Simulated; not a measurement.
The starting structures come from a database of crystals and need not be the phases stable at ambient conditions.

Here is the system:

```yaml
crystal:
  lattice:
    - [4.00664, 0.00000, 0.00000]
    - [0.00000, 4.00664, 0.00000]
    - [2.00332, 2.00332, 2.83312]
  atoms:
    - { symbol: Mg, position: [0.00000, 0.00000, 0.00000] }
    - { symbol: S, position: [0.25000, 0.75000, 0.50000] }
```

Space group of this cell: F-43m, zinc blende. The cell is taken as given.

Computed with r2SCAN (plane waves, PAW).

The current runs along the normal of the first two printed vectors; no spin-orbit coupling. Scaled by the factor s: all lengths (ions clamped). The meshes follow the cell: 12×12×12 and 8×8 across at s = 0.98, 10×10×10 and 8×8 across at s = 1.00, 10×10×10 and 8×8 across at s = 1.02.

```tsv
s	mean pressure (GPa)	slowest mid-gap decay constant κ (1/Å)
0.98	3.9	0.296
1.00	-0.1	0.283
1.02	-3.3	?
```

**Question.** Take the slope of the slowest mid-gap decay constant κ against ln s from the two given rows, extrapolate to s = 1.02, and say what the run there gives.

**Answer.** Slope = (0.296 − 0.283) / ln 0.98 = -0.643 1/Å. The line gives 0.283 + (-0.643) × ln 1.02 = 0.270 1/Å. The run gives 0.271 1/Å, which agrees with the line to within the rounding of the printed values.
